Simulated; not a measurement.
The reference is YN in the rock salt structure (space group Fm-3m, No. 225).

```yaml
crystal:
  lattice:
    - [0.00000, 2.44783, 2.44783]
    - [2.44783, 0.00000, 2.44783]
    - [2.44783, 2.44783, 0.00000]
  atoms:
    - { symbol: N, position: [0.00000, 0.00000, 0.00000] }
    - { symbol: Y, position: [0.50000, 0.50000, 0.50000] }
```

Cartesian axes are those of the cell as printed.

All numbers come from r2SCAN, no SOC.

Modification: a pure shear with ε_xy = ε_yx = -0.0090; the atoms relax in the strained cell.

Problem. Predict the stress tensor and what it implies for the stiffness.

Solution. Stress of the strained cell less that of the base (GPa, compression positive):
```
   0.02    2.37    0.00
   2.37    0.02    0.00
   0.00    0.00   -0.03
```

Then −Δσ/γ with γ = 2ε = -0.0180 gives relaxed-ion elastic constants: C66 ≈ 132 GPa.

Whether these cells are dynamically stable was not tested.
